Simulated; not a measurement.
Starting structure for Cl on the 1x1 (100) surface of rock-salt ZrC (cut with top plane C + Zr), one in a 2x2 cell, started at the site 'bridge C-Zr (span 2.4 Å)'.

Host crystal: rock-salt ZrC, a metal or without a clear band gap (PBE).

```
CELL_PARAMETERS angstrom
      6.65939     0.00000     0.00000
      0.00000     6.65939     0.00000
      0.00000     0.00000    26.50000
ATOMIC_POSITIONS crystal
  C  0.00000 0.00000 0.36717
  C  0.00000 0.50000 0.36717
  C  0.50000 0.00000 0.36717
  C  0.50000 0.50000 0.36717
  Zr 0.25000 0.25000 0.37017
  Zr 0.25000 0.75000 0.37017
  Zr 0.75000 0.25000 0.37017
  Zr 0.75000 0.75000 0.37017
  C  0.25000 0.25000 0.45525
  C  0.25000 0.75000 0.45525
  C  0.75000 0.25000 0.45525
  C  0.75000 0.75000 0.45525
  Zr 0.00000 0.00000 0.45625
  Zr 0.00000 0.50000 0.45625
  Zr 0.50000 0.00000 0.45625
  Zr 0.50000 0.50000 0.45625
  C  0.00000 0.00000 0.54475
  C  0.00000 0.50000 0.54475
  C  0.50000 0.00000 0.54475
  C  0.50000 0.50000 0.54475
  Zr 0.25000 0.25000 0.54375
  Zr 0.25000 0.75000 0.54375
  Zr 0.75000 0.25000 0.54375
  Zr 0.75000 0.75000 0.54375
  C  0.25000 0.25000 0.63283
  C  0.25000 0.75000 0.63283
  C  0.75000 0.25000 0.63283
  C  0.75000 0.75000 0.63283
  Zr 0.00000 0.00000 0.62983
  Zr 0.00000 0.50000 0.62983
  Zr 0.50000 0.00000 0.62983
  Zr 0.50000 0.50000 0.62983
  Cl 0.12500 0.12500 0.72716
```

Computed with PBE (plane waves to 420 eV, PAW).

Model: 33-atom slab, 7.0 Å thick at the start under the adsorbate (thin: gaps and levels are the slab's own), 4x4x1 mesh, Fermi-Dirac 0.1 eV, dipole correction, 16 atoms held, the rest relaxed; symmetry of the start imposed; no spin, no spin-orbit, no U, no dispersion correction. Held atoms (counted from 1): 1, 2, 3, 4, 5, 6, 7, 8, 9, 10, 11, 12, 13, 14, 15, 16.

Task: Which atoms move most when this structure relaxes, how far, and what energy is gained?

Result: the energy falls by 0.68 eV. At the end it is bonded to Zr. In PBE it is, or lies within 0.03 eV of, the lowest of the starts that converged. Moves over a fifth of the largest (Å, atoms counted from 1):

| atom | Δx | Δy | Δz |
|---|---|---|---|
| Cl33 | -0.84 | -0.84 | 0.12 |
| Zr29 | 0.00 | 0.00 | 0.25 |

Path of the relaxation:

| step | E − E_final (eV) | largest force component (eV/Å) |
|---|---|---|
| 1 | 0.680 | 2.158 |
| 3 | 0.205 | 0.472 |
| 4 | 0.122 | 0.175 |
| 6 | 0.047 | 0.440 |
| 7 | 0.014 | 0.167 |
| 9 | 0.001 | 0.016 |
| 10 | 0.000 | 0.039 |
| 12 | 0.000 | 0.002 |
